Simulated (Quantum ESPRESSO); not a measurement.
Output of a Quantum ESPRESSO run (abridged):

```
     Message from routine setup:
     using ibrav=0 with symmetry is DISCOURAGED, use correct ibrav instead
     G-vector sticks info
     --------------------
     sticks:   dense  smooth     PW     G-vecs:    dense   smooth      PW
     Sum        1765    1413    413                53407    38225    5995

     bravais-lattice index     =            0
     lattice parameter (alat)  =      10.6419  a.u.
     unit-cell volume          =    1118.7119 (a.u.)^3
     number of atoms/cell      =            8
     number of atomic types    =            2
     number of electrons       =        50.00
     number of Kohn-Sham states=           30
     kinetic-energy cutoff     =      40.0000  Ry
     charge density cutoff     =     200.0000  Ry
     scf convergence threshold =      1.0E-10
     mixing beta               =       0.7000
     number of iterations used =            8  plain     mixing
     Exchange-correlation= SLA  PW   PSX  PSC
                           (   1   4  10   8   0   0   0)

     crystal axes: (cart. coord. in units of alat)
               a(1) = (   1.000000   0.000000   0.000000 )
               a(2) = (   0.261718   0.978659   0.000000 )
               a(3) = (   0.180845   0.316689   0.948495 )

     reciprocal axes: (cart. coord. in units 2 pi/alat)
               b(1) = (  1.000000 -0.267425 -0.101376 )
               b(2) = (  0.000000  1.021806 -0.341166 )
               b(3) = (  0.000000  0.000000  1.054302 )

     ./ca_pbesol_v1.uspp.F.UPF
     Pseudo is Ultrasoft + core correction, Zval = 10.0
     Using radial grid of  845 points,  6 beta functions with:
     Q(r) pseudized with  8 coefficients,  rinner =    1.500   1.500   1.500
                                                       1.500   1.500

     ./p_pbesol_v1.5.uspp.F.UPF
     Pseudo is Ultrasoft + core correction, Zval =  5.0
     Using radial grid of  903 points,  6 beta functions with:
     Q(r) pseudized with  8 coefficients,  rinner =    1.300   1.300   1.300
                                                       1.300   1.300

     atomic species   valence    mass     pseudopotential
     Ca               10.00    40.07800     Ca( 1.00)
     P                 5.00    30.97380     P ( 1.00)

      2 Sym. Ops., with inversion, found

   Cartesian axes

     site n.     atom                  positions (alat units)
         1        Ca     tau(   1) = (   0.9614448   0.8302143   0.6108401  )
         2        Ca     tau(   2) = (   0.4811186   0.4651336   0.3376546  )
         3        P      tau(   3) = (   0.8266096   0.8138405   0.0905338  )
         4        P      tau(   4) = (   0.6159538   0.4815074   0.8579609  )
         5        P      tau(   5) = (   0.0582746   0.1915456   0.0013848  )
         6        P      tau(   6) = (   1.3842888   1.1038023   0.9471099  )
         7        P      tau(   7) = (   0.4526984   1.0006288   0.5757268  )
         8        P      tau(   8) = (   0.9898650   0.2947191   0.3727679  )

     number of k points=    36  Methfessel-Paxton smearing, width (Ry)=  0.0037
                       cart. coord. in units 2pi/alat
        k(    1) = (   0.0000000   0.0000000   0.0000000), wk =   0.0312500
        k(    2) = (   0.0000000   0.0000000   0.2635755), wk =   0.0625000
        k(    3) = (   0.0000000   0.0000000  -0.5271510), wk =   0.0312500
   [... 33 lines left out ...]

     Dense  grid:    53407 G-vectors     FFT dimensions: (  48,  50,  50)

     Smooth grid:    38225 G-vectors     FFT dimensions: (  45,  45,  45)

     Initial potential from superposition of free atoms

     starting charge      49.9887, renormalised to      50.0000

     Self-consistent Calculation

     iteration #  1     ecut=    40.00 Ry     beta= 0.70
     Davidson diagonalization with overlap
     ethr =  1.00E-02,  avg # of iterations =  3.1

     Threshold (ethr) on eigenvalues was too large:
     Diagonalizing with lowered threshold

     Davidson diagonalization with overlap
     ethr =  2.82E-04,  avg # of iterations =  5.1

     total energy              =    -242.93003232 Ry
     estimated scf accuracy    <       0.13466125 Ry

     iteration #  2     ecut=    40.00 Ry     beta= 0.70
     Davidson diagonalization with overlap
     ethr =  2.69E-04,  avg # of iterations =  3.6

     total energy              =    -242.94091202 Ry
     estimated scf accuracy    <       0.03469392 Ry

     iteration #  3     ecut=    40.00 Ry     beta= 0.70
     Davidson diagonalization with overlap
     ethr =  6.94E-05,  avg # of iterations =  3.4

     total energy              =    -242.95046729 Ry
     estimated scf accuracy    <       0.00841183 Ry

   [... 6 blocks of this kind left out ...]

     iteration # 10     ecut=    40.00 Ry     beta= 0.70
     Davidson diagonalization with overlap
     ethr =  2.77E-12,  avg # of iterations = 10.2

     total energy              =    -242.95224357 Ry
     estimated scf accuracy    <          8.7E-10 Ry

     iteration # 11     ecut=    40.00 Ry     beta= 0.70
     Davidson diagonalization with overlap
     ethr =  1.74E-12,  avg # of iterations =  2.0

     End of self-consistent calculation

          k = 0.0000 0.0000 0.0000 (  4769 PWs)   bands (ev):

   -33.0124 -33.0018 -14.1891 -14.1470 -14.1391 -14.0982 -14.0946 -14.0630
    -6.7745  -3.9488  -3.7066  -2.2518  -2.0470   1.3018   1.3940   2.7126
     2.8572   3.2281   3.6068   4.8385   5.3920   5.9001   6.1203   6.9088
     7.6462   8.4066   8.7060   9.6533  10.4036  10.7393

          k = 0.0000 0.0000 0.2636 (  4781 PWs)   bands (ev):

   -33.0118 -33.0023 -14.1915 -14.1453 -14.1370 -14.1108 -14.0855 -14.0662
    -6.6003  -4.5783  -3.3593  -2.7876  -1.1832   0.9007   1.8347   2.3301
     3.0614   3.4812   3.9783   4.8204   5.0930   5.4063   6.1381   6.6948
     6.9541   9.0537   9.3237   9.5918  10.5373  10.6163

   [... 34 blocks of this kind left out ...]

     the Fermi energy is     7.7983 ev

!    total energy              =    -242.95224357 Ry
     estimated scf accuracy    <          1.1E-11 Ry
     smearing contrib. (-TS)   =       0.00000728 Ry
     internal energy E=F+TS    =    -242.95225084 Ry

     The total energy is F=E-TS. E is the sum of the following terms:
     one-electron contribution =     -44.22938571 Ry
     hartree contribution      =      41.00828074 Ry
     xc contribution           =     -58.87322543 Ry
     ewald contribution        =    -180.85792043 Ry

     convergence has been achieved in  11 iterations

     Forces acting on atoms (cartesian axes, Ry/au):

     atom    1 type  1   force =     0.00193724    0.00160836    0.00232994
     atom    2 type  1   force =    -0.00193724   -0.00160836   -0.00232994
     atom    3 type  2   force =    -0.00318330   -0.00240162    0.00242768
     atom    4 type  2   force =     0.00318330    0.00240162   -0.00242768
     atom    5 type  2   force =    -0.00281074    0.00757911   -0.00412895
     atom    6 type  2   force =     0.00281074   -0.00757911    0.00412895
     atom    7 type  2   force =     0.00041243   -0.00372691   -0.00092078
     atom    8 type  2   force =    -0.00041243    0.00372691    0.00092078

     Total force =     0.016178     Total SCF correction =     0.000007

          total   stress  (Ry/bohr**3)                   (kbar)     P=      -31.28
  -0.00022309  -0.00000568  -0.00000516          -32.82       -0.84       -0.76
  -0.00000568  -0.00020453  -0.00000421           -0.84      -30.09       -0.62
  -0.00000516  -0.00000421  -0.00021021           -0.76       -0.62      -30.92

   JOB DONE.
```

Task: Write an input that gives this output.

Result: Other spellings and defaults could give the same log, and not every line can be read from it. The input that was run (DFT, PBEsol, plane waves, GBRV 1.5 ultrasoft (PBESOL) pseudopotentials):

```fortran
&control
 calculation = 'scf'
 prefix = 'run'
 outdir = './tmp/'
 pseudo_dir = './'
 tprnfor = .true.
 tstress = .true.
/
&system
 ibrav = 0
 nat = 8
 ntyp = 2
 ecutwfc = 40
 ecutrho = 200
 occupations = 'smearing'
 smearing = 'methfessel-paxton'
 degauss = 0.0036749
/
&electrons
 conv_thr = 1e-10
 mixing_beta = 0.7
/
ATOMIC_SPECIES
Ca    40.0780  ca_pbesol_v1.uspp.F.UPF
P     30.9738  p_pbesol_v1.5.uspp.F.UPF
ATOMIC_POSITIONS angstrom
Ca    5.4143053713    4.6752904062    3.4399008458
Ca    2.7093836287    2.6193655938    1.9014771542
P     4.6549908059    4.5830825672    0.5098345301
P     3.4686981941    2.7115734328    4.8315434699
P     0.3281688616    1.0786749477    0.0077984119
P     7.7955201384    6.2159810523    5.3335795881
P     2.5493373155    5.6349670074    3.2421630322
P     5.5743516845    1.6596889926    2.0992149678
K_POINTS automatic
4 4 4  0 0 0
CELL_PARAMETERS angstrom
   5.6314260000     0.0000000000     0.0000000000
   1.4738480000     5.5112480000     0.0000000000
   1.0184150000     1.7834080000     5.3413780000
```

The starting cell comes from a database of computed structures (which also holds hypothetical and non-ambient phases and stackings), without a prior relaxation at this level. Its lattice was rescaled by a random factor within 2.5 % of one. With a pressure of about -3 GPa the cell is away from its equilibrium volume at this level.
